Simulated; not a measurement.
Consider this model of amorphous Ge8Sb8Te20 on rock-salt TiN (001). The first 72 atoms are the crystal; the cell repeats, so the film has two interfaces. The lateral cell is the crystal's; the film's thickness and make-up were set by hand, and it can trade atoms with the crystal's faces. No test for moments was run.

The film was packed at random, melted and quenched by ab initio MD while the crystal's atoms were held, annealed with the faces free, and all was then relaxed with DFT. The hot cell started wider than the set density and was brought back towards it in steps. It is a model cell: composition and starting density were chosen by hand. No dispersion term was used.

```xyz
108
Lattice="9.0090 0.0000 0.0000 0.0000 9.0090 0.0000 0.0000 0.0000 24.8029" Properties=species:S:1:pos:R:3 pbc="T T T"
N      8.9620     0.3148     0.6390
N      8.9737     3.3139     0.6038
N      8.9618     6.3189     0.6056
N      2.9638     0.3249     0.6601
N      2.9488     3.3231     0.6104
N      2.9509     6.3390     0.6661
N      5.9639     0.2987     0.6262
N      5.9519     3.3222     0.5975
N      5.9484     6.3347     0.5921
N      1.4503     1.8349     2.7013
N      1.4520     4.8183     2.6971
N      1.4503     7.8304     2.7214
N      4.4565     1.8254     2.7048
N      4.4525     4.8320     2.6856
N      4.4637     7.8289     2.7015
N      7.4626     1.8208     2.7009
N      7.4603     4.8231     2.6899
N      7.4504     7.8262     2.6969
N      8.9580     0.3281     4.8842
N      8.9583     3.3313     4.8914
N      8.9555     6.3272     4.8933
N      2.9572     0.3324     4.8969
N      2.9564     3.3292     4.8666
N      2.9527     6.3350     4.8885
N      5.9526     0.3263     4.8765
N      5.9583     3.3287     4.8685
N      5.9600     6.3285     4.8722
N      1.4557     1.8282     6.9468
N      1.4434     4.8407     6.9464
N      1.4423     7.8410     6.9640
N      4.4531     1.8299     6.9620
N      4.4602     4.8395     6.9563
N      4.4500     7.8342     6.9573
N      7.4566     1.8283     6.9553
N      7.4723     4.8353     6.9546
N      7.4614     7.8307     6.9406
Ti     1.4567     1.8294     0.7002
Ti     1.4517     4.8235     0.6983
Ti     1.4574     7.8357     0.6302
Ti     4.4559     1.8306     0.6104
Ti     4.4352     4.8494     0.6191
Ti     4.4574     7.8319     0.7119
Ti     7.4731     1.7908     0.6369
Ti     7.4454     4.8010     0.5996
Ti     7.4518     7.8169     0.7004
Ti     8.9695     0.3090     2.7478
Ti     8.9327     3.3274     2.7295
Ti     8.9651     6.3313     2.7435
Ti     2.9464     0.3240     2.7613
Ti     2.9851     3.3233     2.7422
Ti     2.9326     6.3426     2.7575
Ti     5.9535     0.3532     2.7447
Ti     5.9568     3.3233     2.7232
Ti     5.9640     6.2945     2.7416
Ti     1.4387     1.8387     4.8425
Ti     1.4661     4.8225     4.8377
Ti     1.4489     7.8415     4.8486
Ti     4.4724     1.8443     4.8525
Ti     4.4537     4.8332     4.8519
Ti     4.4627     7.8201     4.8484
Ti     7.4605     1.8223     4.8485
Ti     7.4439     4.8112     4.8421
Ti     7.4489     7.8468     4.8373
Ti     8.9536     0.3279     6.9686
Ti     8.9647     3.3349     6.9864
Ti     8.9619     6.3299     6.8938
Ti     2.9494     0.3402     6.8985
Ti     2.9648     3.3361     6.9522
Ti     2.9414     6.3575     6.9693
Ti     5.9357     0.3259     6.9634
Ti     5.9708     3.3225     6.9586
Ti     5.9693     6.3244     6.9482
Ge     5.5383     5.5912    15.3215
Ge     2.8266     0.4162    10.0458
Ge     6.0161     1.5866    15.1350
Ge     8.8481     1.8932    12.0586
Ge     1.7213     8.1110    22.7351
Ge     3.5233     7.6395    21.0093
Ge     5.1750     3.7017    21.2472
Ge     0.0332     3.4748     9.9418
Sb     8.9894     6.2357    10.8473
Sb     2.0298     4.2160    17.5408
Sb     1.5776     1.7779    22.2432
Sb     5.0080     3.8871    18.3564
Sb     7.9998     1.1472    18.7840
Sb     8.1881     7.4473    22.1169
Sb     8.9286     0.1697     9.9196
Sb     4.5334     1.3243    22.4921
Te     1.9256     6.9803    18.4750
Te     5.5952     8.0828    13.9045
Te     7.9680     3.8959    17.4646
Te     2.8066     6.4990     9.9369
Te     8.6232     7.5457    14.3796
Te     1.8374     1.4060    19.4316
Te     4.9002     0.9748    17.5665
Te     6.1435     6.3015     9.8978
Te     8.1316     7.1071    19.2837
Te     2.5413     1.2825    12.6159
Te     7.6062     4.5165    22.3948
Te     2.9018     3.3657     9.7952
Te     5.7892     0.2463     9.8832
Te     3.4643     5.2815    22.4631
Te     2.9179     4.6787    14.8170
Te     6.1284     3.3422     9.8810
Te     8.6554     1.0008    15.9249
Te     7.5645     1.4077    22.4115
Te     4.9493     6.8147    17.6855
Te     2.4659     7.6436    13.8684
```

Computed with PBE, scalar-relativistic without spin-orbit coupling, PAW (unnamed code default set, large-core Te) (plane waves to 420 eV). Sampling: a 3×3×1 Γ-centred mesh; Fermi-Dirac width 0.1 eV; no spin polarisation. On the 2D mesh stress components reach 2.5 GPa and force components 0.33 eV/Å. The crystal spans z = 0.6 to 7.0 Å (c = 24.8 Å).

The simulated quench (nominally 96 K/ps over its main leg) is rapid and tends to freeze in more defects than a deposited or slowly cooled glass has. A cell of this size samples the disorder only roughly.

log10 of the states by slice (weights in the atoms' Voronoi cells, binned by the atoms' height, so slices without atoms are blank; states per eV and 1 Å slice, plus 0.01; Gaussian width 0.15 eV), x = z in Å, y = E - EF in eV:

```
|@ @ @ #@ ** *+**+#** *#  |
|@ @ @ #@ ** ++**+*** *#  |
|@ @ @ #% ** +=+++*** +*  |
|@ % % #% ** +-+=+**+ +#  |
|% % % *% ** =-+==**+ +#  |
|% % % *% ** ==+=-*++ +#  |
|% % % *% ** ++*=-*++ +#  |
|# % % +# #* ++*=-*++ +#  |
|# # # +# #* *+*+=#** +#  |
|# # # +# ## **#+=#** +#  |
|# # # +# #* **#*+#** +#  |
|# # # +# #* *+#*+#** +%  |
|# # # +# #* *+#*+#** +%  |
|# # # +# ## *+#++#** +%  |
|# * * =# ## *+**+#** *%  |
|# + + =# ## *+#**#** *%  |
|# * * +# ## *+#**#** *#  |
|# * * +# ## *+**+#** *#  |
|% * * +# #* *+**+#** *#  |
|% # # *% #* ++*++#** *#  |
|@ % % *@ #* ++*++*** +#  |
|@ % % *@ #* ++*++*** +#  |
|@ % % #@ #* ++*++#** +#  |
|@ @ @ #@ #* ++*=+#** +#  |
|@ @ @ #@ ** ++*=+#** +#  |
|@ @ @ #@ ** =+*=+*** =#  |
|@ @ @ *@ #+ --=:=+++ =*  |
|% @ @ *% *= :.: .--- :+  |
|# % % +# -: .        .-  |
|% @ @ +% :: .      . .-  |
|% @ @ *% -- -     .. :=  |
```
Scale: ten equal steps from -2.000 (start of ' ') to 1.442 (end of '@'), in the order ' .:-=+*#%@'; x runs from 0.496 to 24.3, y from -6.00 (bottom) to 1.50 (top).

The crystal has no gap. Summed from the Fermi level, the states in the middle of the film pass 0.03 per atom as follows. Filled states set in 0.1 eV below the Fermi level and empty ones 0.0 eV above. These are onsets in a thin model, which defect states and tails from the crystal can set; they aren't measured barriers. Semilocal gaps of insulators fall short by up to several eV, and these onsets with them.
